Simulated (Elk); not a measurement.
A working Elk input for MnIr (Fd-3m, 4 atoms in the cell) (DFT, LDA (PW92), all-electron FP-LAPW, Elk's shipped species files, default APW+lo basis):

```
tasks
  0

spinpol
  .true.

reducebf
  0.7

nempty
  8

stype
  0

swidth
  0.00734986

maxscl
  100

scale
  1.889726125

avec
    0.0000000000    2.8096360000    2.8096360000
    2.8096360000    0.0000000000    2.8096360000
    2.8096360000    2.8096360000    0.0000000000

atoms
  2
  'Mn.in'
  2
  0.7500000000  0.7500000000  0.7500000000    0.0 0.0 -1.0
  0.5000000000  0.5000000000  0.5000000000    0.0 0.0 -1.0
  'Ir.in'
  2
  0.0000000000  0.0000000000  0.0000000000    0.0 0.0 0.0
  0.2500000000  0.2500000000  0.2500000000    0.0 0.0 0.0

ngridk
  5 5 5
```

The run converged in 38 iterations: total energy -1034281.5430 eV; Fermi level (on the code's own zero) 15.52 eV; size of the cell's spin moment 1.47 μB; site moments (μB, in the program's spheres or projections) Mn 0.85, Mn 0.85, Ir -0.11, Ir -0.11. Each of these slips is then made, one at a time:

(1)
```diff
   'Mn.in'
-  2
+  1
```

(2)
```diff
-  0.00734986
+  0.0
```

(3)
```diff
-ngridk
-  5 5 5
+ngridk 5 5 5
```

Task: Predict the outcome of each change.

Result: 
(1) An atom count that does not match the list of atoms. The program stopped before any SCF iteration.
```
Error(readinput): error reading from elk.in
Problem occurred in 'atoms' block
Check input convention in manual
```

(2) A smearing width of zero. The program stopped before any SCF iteration, with the message: Error(readinput): swidth too small or negative : 0.000000000.

(3) A value typed on the line of its block name. The program stopped with an error.
```
At line 515 of file readinput.f90
Fortran runtime error: End of file

Error termination. Backtrace:
	at ../../../libgfortran/io/list_read.c:2554

┌─────────────────────────────────┐
│ Elk code version 10.2.4 started │
└─────────────────────────────────┘
```

The starting cell was generated: these elements placed on a structure prototype, without a prior relaxation; it need not be a known phase or ordering of this composition. Its lattice was rescaled by a random factor within 2.5 % of one. Both Mn moments were started parallel and ended small, a low-spin state that need not be the lowest. Values depend on the basis (sphere radii, cutoffs, local orbitals), which need not be converged.

Left out of this page: 3 runs of the series outside the window shown, repeating another row's setting, or not comparable.
